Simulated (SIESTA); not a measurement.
Worked example: self-consistent single point of BaS₃ (P1, 8 atoms in the cell) in SIESTA.

Method of the run: GGA PBEsol, numerical atomic orbitals DZP, PseudoDojo PBEsol standard norm-conserving potentials (rewritten from UPF to PSML) (SIESTA).

The change in words: atoms moved at random. Reference geometry:
```yaml
crystal:
  lattice:
    - [6.95196, 0.00000, 0.00000]
    - [0.00000, 6.95196, 0.00000]
    - [0.00000, 0.00000, 4.21601]
  atoms:
    - { symbol: Ba, position: [0.50000, 0.50000, 0.00000] }
    - { symbol: Ba, position: [0.00000, 0.00000, 0.00000] }
    - { symbol: S, position: [0.67788, 0.82212, 0.47519] }
    - { symbol: S, position: [0.82212, 0.32212, 0.52481] }
    - { symbol: S, position: [0.32212, 0.17788, 0.47519] }
    - { symbol: S, position: [0.17788, 0.67788, 0.52481] }
    - { symbol: S, position: [0.50000, 0.00000, 0.21151] }
    - { symbol: S, position: [0.00000, 0.50000, 0.78849] }
```

Reference input (self-consistent single point, DFT, GGA PBEsol, numerical atomic orbitals DZP, PseudoDojo PBEsol standard norm-conserving potentials (rewritten from UPF to PSML)): XC.functional = GGA; XC.authors = PBEsol; potentials = PseudoDojo PBEsol standard; PAO.BasisSize = DZP; PAO.EnergyShift = 0.01 Ry; MeshCutoff = 300 Ry; kgrid.MonkhorstPack = 3 3 5; OccupationFunction = FD; ElectronicTemperature = 50 meV; MaxSCFIterations = 150; SCF.Mixer.Method = Broyden; SCF.Mixer.Weight = 0.25. This run's input differs from it in these lines:

```diff
@@ -18,10 +18,10 @@
 %block AtomicCoordinatesAndAtomicSpecies
-     3.475980000    3.475980000    0.000000000  1
-     0.000000000    0.000000000    0.000000000  1
-     4.712594645    5.715345355    2.003405792  2
-     5.715345355    2.239365355    2.212604208  2
-     2.239365355    1.236614645    2.003405792  2
-     1.236614645    4.712594645    2.212604208  2
-     3.475980000    0.000000000    0.891728275  2
-     0.000000000    3.475980000    3.324281725  2
+     3.510892743    3.490551308    0.094206743  1
+    -0.006896344    0.018659061   -0.051911731  1
+     4.759499519    5.747546834    1.975841519  2
+     5.738495382    2.182039493    2.221175356  2
+     2.200712458    1.250059735    1.965453270  2
+     1.241793855    4.697251669    2.268306132  2
+     3.455638565   -0.011853092    0.862157181  2
+    -0.044256177    3.481624992    3.312797314  2
 %endblock AtomicCoordinatesAndAtomicSpecies
```

Output (repeated stretches shortened):

```
        iscf     Eharris(eV)        E_KS(eV)     FreeEng(eV)     dDmax    Ef(eV) dHmax(eV)
   scf:    1    -3314.779336    -3323.459884    -3323.459884  1.487321 -3.840053  2.389911
   scf:    2    -3325.065764    -3324.414512    -3324.414512  0.057305 -3.836937  1.568265
   scf:    3    -3324.718472    -3324.590899    -3324.590899  0.048819 -3.798830  0.827827
   scf:    4    -3324.669072    -3324.635047    -3324.635047  0.045354 -3.740551  0.080856
   scf:    5    -3324.637170    -3324.636154    -3324.636154  0.004372 -3.737478  0.021706
   [... 6 lines left out ...]
   scf:   12    -3324.636518    -3324.636517    -3324.636517  0.000031 -3.734273  0.000422
   scf:   13    -3324.636517    -3324.636517    -3324.636517  0.000021 -3.734117  0.000276
   scf:   14    -3324.636517    -3324.636517    -3324.636517  0.000013 -3.734033  0.000183
   scf:   15    -3324.636517    -3324.636517    -3324.636517  0.000009 -3.733980  0.000118
SCF Convergence by DM+H criterion
max |DM_out - DM_in|         :     0.0000092044
max |H_out - H_in|      (eV) :     0.0001177170
SCF cycle converged after 15 iterations

Using DM_out to compute the final energy and forces

siesta: E_KS(eV) =            -3324.6365

siesta: E_KS - E_eggbox =     -3324.6365

siesta: Atomic forces (eV/Ang):
     1   -0.056576   -0.077106   -0.273120
     2    0.116863   -0.076147    0.157621
     3    0.256200   -0.446216    0.434502
     4   -0.773202   -0.344867   -0.599912
     5   -0.213544    0.253978    0.336719
     6    0.663610    0.628995   -0.674674
     7   -0.012312    0.128496   -0.422487
     8    0.019180   -0.067658    1.041346
   Tot    0.000219   -0.000524   -0.000006
   Max    1.041346
   Res    0.430960    sqrt( Sum f_i^2 / 3N )
   Max    1.041346    constrained

   [... lines left out ...]
siesta: FreeEng =     -3324.636517
siesta: Cell volume =        203.758700 Ang**3
siesta:          -8.91403836         -3.80492220  kBar
   [... lines left out ...]
   [... 9 lines left out ...]

mulliken: Qtot =       56.000

Mulliken Atomic Populations:
Atom #   charge [q] valence [e]  Species
     1     0.582968    9.417032  Ba
     2     0.578631    9.421369  Ba
     3    -0.338933    6.338933  S
     4    -0.343110    6.343110  S
     5    -0.325714    6.325714  S
     6    -0.312709    6.312709  S
     7     0.075999    5.924001  S
     8     0.082868    5.917132  S
 Total    -0.000000
```

The run converged in 15 iterations. Against the reference run the free energy rises by 6.3 meV/atom, the pressure goes from -1.08 to -0.89 GPa, the largest force goes from 0.827 to 1.136 eV/Å and the gap on the mesh goes from 1.962 to 1.792 eV.

The starting cell comes from a database of computed structures (which also holds hypothetical and non-ambient phases and stackings), without a prior relaxation at this level. For this run, on top of that: atoms moved at random. Values carry the incompleteness of an atom-centred basis. The basis of the alkali or alkaline-earth atoms may lack their empty d shell, which can raise the gap. Forces in this geometry exceed 1 eV/Å.

Cost on one core of a shared machine: roughly 30 s.
